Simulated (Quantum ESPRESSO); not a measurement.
## How a calculation on CsI (Pm-3m, 2 atoms in the cell) responds to its settings

```
CELL_PARAMETERS angstrom
      4.59243     0.00000     0.00000
      0.00000     4.59243     0.00000
      0.00000     0.00000     4.59243
ATOMIC_POSITIONS crystal
  Cs 0.00000 0.00000 0.00000
  I  0.50000 0.50000 0.50000
```

Base run A: PBEsol, GBRV 1.5 ultrasoft (PBESOL) pseudopotentials in Quantum ESPRESSO 7.5, self-consistent single point.

Its settings: ecutwfc = 40 Ry; ecutrho = 200 Ry; occupations = fixed; potentials = {Cs: cs_pbesol_v1.uspp.F.UPF, I: i_pbesol_v1.uspp.F.UPF}; K_POINTS = automatic 7 7 7 0 0 0; nbnd = 12; conv_thr = 1e-11 Ry; mixing_beta = 0.7.

The starting cell comes from a database of computed structures (which also holds hypothetical and non-ambient phases and stackings), without a prior relaxation at this level. Its lattice was rescaled by a random factor within 2.5 % of one. Spin-orbit coupling is off.

Absolute energies have different zeros for different potentials, functionals, Hubbard and dispersion terms and are not compared across them.

| run | change | pressure (GPa) | gap on the mesh (eV) | k-points |
|---|---|---|---|---|
| A | base | -0.64 | 3.686 | 20 |
| B | pseudopotentials: {Cs: cs_pbesol_v1.uspp.F.UPF, I: i_pbesol_v1.uspp.F.UPF} → {Cs: cs_pbe_v1.uspp.F.UPF, I: i_pbe_v1.uspp.F.UPF}; K_POINTS: automatic 7 7 7 0 0 0 → automatic 4 4 4 0 0 0 [PBE] | 0.53 | 3.831 | 10 |
| C | pseudopotentials: {Cs: cs_pbesol_v1.uspp.F.UPF, I: i_pbesol_v1.uspp.F.UPF} → {Cs: cs_pbe_v1.uspp.F.UPF, I: i_pbe_v1.uspp.F.UPF}; K_POINTS: automatic 7 7 7 0 0 0 → automatic 5 5 5 0 0 0 [PBE] | 0.52 | 3.875 | 10 |
| D | pseudopotentials: {Cs: cs_pbesol_v1.uspp.F.UPF, I: i_pbesol_v1.uspp.F.UPF} → {Cs: cs_pbe_v1.uspp.F.UPF, I: i_pbe_v1.uspp.F.UPF}; K_POINTS: automatic 7 7 7 0 0 0 → automatic 6 6 6 0 0 0 [PBE] | 0.52 | 3.833 | 20 |

Run C against A: The pressure goes from -0.64 to 0.52 GPa and the gap on the mesh goes from 3.686 to 3.875 eV.

Run B against A: The pressure goes from -0.64 to 0.53 GPa and the gap on the mesh goes from 3.686 to 3.831 eV.
